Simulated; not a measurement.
In a bare Cu wire along [110], 7 atoms a period, spin-degenerate bands cross the Fermi level 6 times between Γ and the zone edge.

These are PBE (plane waves to 420 eV, PAW) values and carry that method's errors. Mesh 1×1×24. No spin polarisation. It repeats along c; a and b span vacuum. An idealised model, cut from the bulk lattice. Only distortions within the start's symmetry and period were free.

Question: What are the conductance and the two-terminal resistance of a perfect, endless piece?

Answer: Each crossing on the half of the zone with k > 0 has a partner at −k, so it gives one mode in each direction. Counting spin there are 12 modes, each carrying e²/h = 38.74 μS. G = 12 × 38.74 = 464.9 μS and R = 1/G = 2.15 kΩ, whatever the length. Scattering by phonons, roughness and contacts can only raise R.
